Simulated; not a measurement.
## A computed series for Cd: pressure series

Base system: Cd in the hcp (Mg type) structure (space group P6_3/mmc, No. 194; a = 3.016 Å, c = 5.822 Å).

Cell and atoms are relaxed at each pressure.

Calculations: PBE, no SOC, earlier PAW set.

```csv
pressure (GPa),volume per atom (Å³/atom)
-2,24.438
-1,23.588
0,22.929
0.9,22.422
2.1,21.798
4.5,20.928
9,?
15,18.569
30,16.800
```

Question: Fit the third-order Birch–Murnaghan form P(V) = (3B₀/2)[(V₀/V)^(7/3) − (V₀/V)^(5/3)]·[1 + (3/4)(B₀′ − 4)((V₀/V)^(2/3) − 1)] (squares taken in P) to the rows shown and predict the withheld row.

Answer: Least squares on the printed values gives V₀ = 22.908 Å³/atom, B₀ = 37.4 GPa, B₀′ = 6.2; this predicts 19.701 Å³/atom, and the run gives 19.752 Å³/atom, 0.051 higher.

Load acts through the strain it causes; cell and atoms are relaxed under it. Stability against distortions was not tested. No other phases were tried under pressure.
